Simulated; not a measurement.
Consider this model of amorphous B₁₂Te₄₀.

```
CELL_PARAMETERS angstrom
     11.63703    -0.20265    -0.18634
     -0.20265    11.34884     0.48970
     -0.18634     0.48970    11.26088
ATOMIC_POSITIONS crystal
  B  0.65006 0.21018 0.26911
  B  0.25413 0.66535 0.07602
  B  0.12421 0.59619 0.10720
  B  0.59900 0.50035 0.64619
  B  0.02128 0.90741 0.64628
  B  0.50586 0.21108 0.28580
  B  0.24409 0.99268 0.67551
  B  0.69890 0.55581 0.73460
  B  0.75599 0.20175 0.37125
  B  0.13174 0.98971 0.57427
  B  0.38698 0.99375 0.70769
  B  0.50009 0.02940 0.62031
  Te 0.71461 0.90393 0.08327
  Te 0.56146 0.62023 0.09709
  Te 0.63053 0.88811 0.33362
  Te 0.72308 0.28857 0.53408
  Te 0.51062 0.83911 0.56436
  Te 0.96611 0.69127 0.02280
  Te 0.17173 0.80428 0.74025
  Te 0.06048 0.55892 0.30211
  Te 0.88870 0.79805 0.54784
  Te 0.50078 0.36366 0.75230
  Te 0.69145 0.45524 0.92424
  Te 0.52857 0.54736 0.46707
  Te 0.23698 0.62809 0.46424
  Te 0.32182 0.31257 0.56997
  Te 0.44032 0.09170 0.14121
  Te 0.88575 0.59572 0.71642
  Te 0.59751 0.71309 0.77986
  Te 0.89357 0.94856 0.78233
  Te 0.41787 0.12345 0.45327
  Te 0.44118 0.92623 0.89166
  Te 0.17192 0.89242 0.39725
  Te 0.09417 0.42180 0.01878
  Te 0.78372 0.37918 0.25295
  Te 0.96374 0.38547 0.62093
  Te 0.19717 0.15306 0.78954
  Te 0.37420 0.73279 0.21859
  Te 0.93107 0.85513 0.19540
  Te 0.18244 0.49035 0.69544
  Te 0.69439 0.16162 0.07984
  Te 0.41257 0.38272 0.24326
  Te 0.72038 0.63789 0.33467
  Te 0.11184 0.30562 0.25775
  Te 0.65934 0.10776 0.70734
  Te 0.36016 0.31828 0.01615
  Te 0.00570 0.09788 0.93629
  Te 0.06178 0.16650 0.49597
  Te 0.21133 0.84904 0.98100
  Te 0.36539 0.58311 0.94256
  Te 0.19171 0.07049 0.19779
  Te 0.87044 0.04829 0.38876
```

Method: PBE, scalar-relativistic without spin-orbit coupling, PAW (unnamed code default set, large-core Te) (plane waves to 420 eV). Neutral PBE cell, which sets geometry, pressure and energy: sampling: a 2×2×2 Γ-centred mesh; Fermi-Dirac width 0.05 eV; no spin polarisation.

It comes from a melt-quench run on a machine-learned potential (CHGNet), relaxed afterwards by DFT. The hot cell started wider than the set density and was brought back towards it in steps. It is the lowest in DFT energy of 2 quenches. It is a model cell: composition and starting density were chosen by hand, and all elements were melted together. No dispersion term was used. A short ab initio anneal came between quench and relaxation. Its density started from a set value of 5.86 and ended at 5.86 g/cm³. Cooling (nominally 120 K/ps over its main leg) ran many orders faster than in experiment, which tends to leave more defects and strain. Values belong to this one cell and scatter from quench to quench. The volume was held where the preparation left it and the shape relaxed.

Give the pressure, the energy against reference phases and the spacing of the highest filled and lowest empty levels.


| Property | Value |
|---|---|
| Pressure on a 2×2×2 Γ-centred mesh | 16.1 kbar |
| Largest force and stress component on that mesh (the relaxation ran on one k-point at (1/4, 1/4, 1/4)) | 0.18 eV/Å and 1.7 GPa |
| Energy relative to trigonal Te + alpha boron (lowest mix at this level among the phases computed, not always the ambient ones) | 0.272 eV/atom |
| Gap on a 2×2×2 Γ-centred mesh (PBE) | 0.17 eV |
| Gap at the zone centre (PBE) | 0.26 eV |
| Distance between the nearest levels spread over more than a fifth of the atoms or a third of the atoms of their main element (six at least) (PBE, zone centre) | 0.26 eV |

At PBE and the zone centre, how localised are the states just below and above the Fermi level (participation number: the atoms over which a state spreads)?

The highest filled state is spread over 18.9 atoms' worth, largest on Te37, with weights by element (charge in smoothed Voronoi cells) Te 0.93, B 0.07. The lowest empty state is spread over 16.9 atoms' worth, largest on Te30, with weights by element (charge in smoothed Voronoi cells) Te 0.90, B 0.10.

So small a spacing is near the smearing width and the bands' dispersion over the mesh, so it is a value of this cell and mesh.

Neighbours within B-B 1.98 Å, B-Te 2.58 Å, Te-Te 3.16 Å count as bonded.
